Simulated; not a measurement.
System: CsGeBr3 (Pm-3m, No. 221, 5 atoms in the cell; start mp-570223). Method: HSE06 (PAW).

Run with plane-wave cutoff 460 eV, 4×4×4 k mesh, Fermi–Dirac smearing 0.01 eV, scalar-relativistic PAW data made under PBE.

Cell (relaxed with PBEsol):

CsBr3Ge is modelled in the cubic space group Pm-3m (No. 221), the cubic perovskite structure, Pearson symbol cP5. Symmetry holds Ge at the centre of its octahedron here; at room temperature CsGeBr3 is rhombohedral, with Ge off-centre. Conventional cell: a = b = c = 5.4738 Å, α = β = γ = 90.00°. Cs on 1a has 12 Br at 3.871 Å (cuboctahedral). Ge on 1b has 6 Br at 2.737 Å (octahedral). Br on 3c sees 2 Ge at 2.737 Å and 4 Cs at 3.871 Å (octahedral). (Neighbours: up to the widest gap in distance over summed covalent radii, below 1.35, at either atom; cation-cation and far metal-metal contacts left out.)

Question: What does this level give for the band gap and Γ–Γ gap?

Answer: 
* **band gap**: 0.85 eV (on the SCF k mesh)
* **Γ–Γ gap**: 6.67 eV

Note: cell and atoms aren't relaxed at this level (pressure 1.7 GPa).

Spin–orbit coupling is not included.

The computed numbers hold no vibrational or temperature effects.

A start named mp-… is a Materials Project structure, which need not be a measured phase.
